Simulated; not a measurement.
## Contacts of Pb

Plane-wave PAW runs of the program at PBE, 420 eV, without spin–orbit coupling and spin-polarised for magnetic metals alone: periodic stacks cut from bulk faces, the metal strained to the host, one local minimum each, barriers from the potential line-up. The oxide slabs are off stoichiometry: polar orthorhombic HfO2 is short of oxygen in spite of its O faces (Hf6O11), cristobalite SiO2 is short of it too (Si4O7), and MgO has too much (Mg5O6).

```csv
metal face,host face,atoms; faces of host | metal; metal's strain (%),hole barrier (eV),electron barrier (eV)
(1) Pb (001),C-dia (001),36; C/C | Pb/Pb; +0.2,___,___
(2) Pb (001),HfO2-o (100),42; O/O | Pb/Pb; +0.9,___,___
(3) Pb (001),SiO2-cr (001),30; Si/Si | Pb/Pb; +0.9,3.30,2.22
(4) Pb (111),MgO-rs (111),56; O/O | Pb/Pb; -2.5,1.31,3.15
```

Task: What belongs in the gaps?

Result: 
- (1) Pb (001), hole barrier (eV): 0.31
- (1) Pb (001), electron barrier (eV): 3.81
- (2) Pb (001), hole barrier (eV): 3.60
- (2) Pb (001), electron barrier (eV): 0.76
